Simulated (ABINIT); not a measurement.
Band structure of Os (P1, 4 atoms in the cell).

```yaml
crystal:
  lattice:
    - [2.72300, 0.00000, 0.00000]
    - [-1.36150, 2.35819, 0.00000]
    - [0.00000, 0.00000, 8.76128]
  atoms:
    - { symbol: Os, position: [0.01802, 0.99857, 0.99969] }
    - { symbol: Os, position: [0.99018, 0.00573, 0.50599] }
    - { symbol: Os, position: [0.32346, 0.65794, 0.24801] }
    - { symbol: Os, position: [0.66834, 0.33776, 0.74630] }
```

Method: PBE, PAW (JTH v2.0 PBE PAW) (plane waves; ABINIT).

Settings: pseudos = [Os.GGA_PBE-JTH.xml]; ecut = 20 Ha; pawecutdg = 40 Ha; pawxcdev = 0; ixc = 11; occopt = 7; tsmear = 0.1 eV; ngkpt = 7 7 2; nshiftk = 1; shiftk = 0 0 0; potentials = JTH v2.0 PBE PAW; kptopt = 1; nstep = 100.

The starting cell was generated: these elements placed on a structure prototype, without a prior relaxation; it need not be a known phase or ordering of this composition. Its atoms were displaced at random from the sites of space group no. 194. Spin-orbit coupling is off. Spin polarisation is off.

Levels in eV from the Fermi level, bands 13 to 20:
| point | 13 | 14 | 15 | 16 | 17 | 18 | 19 | 20 |
|---|---|---|---|---|---|---|---|---|
| Γ | -2.44 | -2.35 | -2.30 | -0.73 | -0.64 | 0.00 | 0.12 | 0.22 |
| M | -0.64 | 0.49 | 1.57 | 2.37 | 2.40 | 2.52 | 2.62 | 2.85 |
| K | -1.28 | -1.20 | 0.29 | 0.49 | 1.56 | 1.66 | 1.79 | 1.85 |
| A | -2.63 | -2.60 | -1.92 | -1.75 | -0.26 | -0.23 | -0.19 | 0.00 |
| L | -0.72 | -0.64 | 1.28 | 1.43 | 2.39 | 2.50 | 2.81 | 2.82 |
| H | -1.25 | -1.19 | -0.16 | -0.08 | 1.72 | 1.80 | 2.10 | 2.14 |

Bands cross the Fermi level along this path, so the cell is metallic at this level.
